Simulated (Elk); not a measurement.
Input and output of a self-consistent single point for LuBi (I4mm, 2 atoms in the cell) (Elk).

Computed with LDA (PW92), all-electron FP-LAPW, Elk's shipped species files, default APW+lo basis in Elk 10.2.4.

```
CELL_PARAMETERS angstrom
      0.00000     3.11748     3.11748
      3.11748     0.00000     3.11748
      3.11748     3.11748     0.00000
ATOMIC_POSITIONS crystal
  Lu 0.50802 0.50802 0.49198
  Bi 0.00000 0.00000 0.00000
```

Reference input (self-consistent single point, DFT, LDA (PW92), all-electron FP-LAPW, Elk's shipped species files, default APW+lo basis): swidth = 0.00367493 Ha; ngridk = 4 4 4; rmtscf = 0.97; maxscl = 100. This run's input differs from it in these lines:

```diff
@@ -8,2 +8,8 @@
   0.00367493
+
+epspot
+  3.7e-16
+
+epsengy
+  3.7e-14
```

Log, with long lists cut:

```
│ Self-consistent loop started │
│ Loop number : 1 │
 total energy                :     -36146.1558699
│ Loop number : 2 │
 total energy                :     -36146.3731458
RMS change in Kohn-Sham potential (target) :   0.1082106337     (  0.3700000000E-15)
Absolute change in total energy (target)   :   0.2172759167     (  0.3700000000E-13)
│ Loop number : 3 │
 total energy                :     -36146.6322549
RMS change in Kohn-Sham potential (target) :   0.9617687727E-01 (  0.3700000000E-15)
Absolute change in total energy (target)   :   0.3134280777     (  0.3700000000E-13)
│ Loop number : 4 │
   [... lines left out ...]
Absolute change in total energy (target)   :   0.9881478036E-07 (  0.3700000000E-13)
│ Loop number : 98 │
 total energy                :     -36142.4112382
RMS change in Kohn-Sham potential (target) :   0.6459537814E-08 (  0.3700000000E-15)
Absolute change in total energy (target)   :   0.2612432581E-06 (  0.3700000000E-13)
│ Loop number : 99 │
 total energy                :     -36142.4112378
RMS change in Kohn-Sham potential (target) :   0.6096117890E-08 (  0.3700000000E-15)
Absolute change in total energy (target)   :   0.3302920959E-06 (  0.3700000000E-13)
│ Loop number : 100 │
Reached self-consistent loops maximum

Energies :
 Fermi                       :     0.226325844294
 total energy                :     -36142.4112381

Density of states at Fermi energy :    3.758843410
 (states/Hartree/unit cell)

Estimated indirect band gap :   0.2126722871E-01
 from k-point     17 to k-point      5
Estimated direct band gap   :   0.3159205868E-01
 at k-point      5

Charges :
 core                        :    114.0000000
 valence                     :    40.00000000
 interstitial                :    3.698245726
 muffin-tins (core leakage)
  species :    1 (Lu)
   atom    1                 :    68.97772876     (  0.1208409145E-05)
  species :    2 (Bi)
   atom    1                 :    81.32402552     (  0.1061400115E-02)
 total in muffin-tins        :    150.3017543
 total calculated charge     :    153.9957027
 total charge                :    154.0000000
 error                       :   0.4297313577E-02

│ Self-consistent loop stopped │
```

The run ended unconverged after 100 iterations, because its energy target lies below the rounding noise of so large a total energy. With the default thresholds the same calculation converges in 16 iterations to practically the same energy. The estimated band gaps are only spacings between the levels nearest the Fermi energy on the coarse 4 × 4 × 4 mesh, and don't show that LuBi is a semiconductor. 

The starting cell comes from a database of computed structures (which also holds hypothetical and non-ambient phases and stackings), without a prior relaxation at this level. Its lattice was rescaled by up to half a per cent. One atom was moved a little off its site on purpose. Spin-orbit coupling is off. Values depend on the basis (sphere radii, cutoffs, local orbitals), which need not be converged.

Cost on one core of a shared machine: roughly 40 s.
